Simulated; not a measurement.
GaN: response to strain

Take GaN in the wurtzite structure (space group P6_3mc, No. 186; a = 3.183 Å, c = 5.184 Å) as the base. Axes: x lies along a and z along c of the hexagonal cell.

Strains are applied to the cell and any free atomic positions relax; under biaxial strain the out-of-plane vector relaxes too; under stress the whole cell relaxes.

Method: r2SCAN (plane waves to 500 eV, PAW, scalar-relativistic without spin-orbit coupling).

Notes on the quantities. energy relative to the base: free energy F; pressure: mean of the normal stresses, compression positive.

| change | energy relative to the base | pressure | band gap | electron mass |
|---|---|---|---|---|
| base | 0 meV/atom | 0.00 GPa | 2.35 eV | 0.17 mₑ along c, 0.19 mₑ across (at Γ) |
| biaxial strain +0.79 %, plane normal [001], relaxed out of plane | – | -2.30 GPa | 2.27 eV | 0.17 mₑ out of plane, 0.18 mₑ in plane (at Γ) |
| isotropic strain +1.30 % | +10 meV/atom | -7.01 GPa | 2.08 eV | 0.15 mₑ along c, 0.17 mₑ across (at Γ) |
| isotropic strain +1.47 % | +13 meV/atom | -7.84 GPa | 2.05 eV | 0.15 mₑ along c, 0.17 mₑ across (at Γ) |
| isotropic strain +2.32 % | +31 meV/atom | -11.66 GPa | 1.87 eV | 0.14 mₑ along c, 0.16 mₑ across (at Γ) |
| uniaxial strain ε_xx = −5.74 % | +46 meV/atom | 12.92 GPa | 2.37 eV | 0.18 mₑ along z, 0.22 mₑ across (at Γ) |
| uniaxial strain ε_yy = +3.54 % | +16 meV/atom | -6.38 GPa | 2.05 eV | 0.17 mₑ along x, 0.17 mₑ along y, 0.16 mₑ along z (at Γ) |
| tensor shear ε_xz = −0.31 % | +0.1 meV/atom | 0.00 GPa | 2.34 eV | 0.17 mₑ along z, 0.19 mₑ across (at Γ) |
| uniaxial stress, 2 GPa tension along z | +0.4 meV/atom | – | 2.30 eV | 0.17 mₑ along z, 0.19 mₑ across (at Γ) |
| uniaxial stress, 5 GPa tension along x | +3.0 meV/atom | – | 2.25 eV | 0.17 to 0.18 mₑ, depending on direction (at Γ) |

Effective masses come from finite differences of ±0.01 Å⁻¹. Stability under load was not tested beyond the relaxation.

The program is a code for electronic structure.
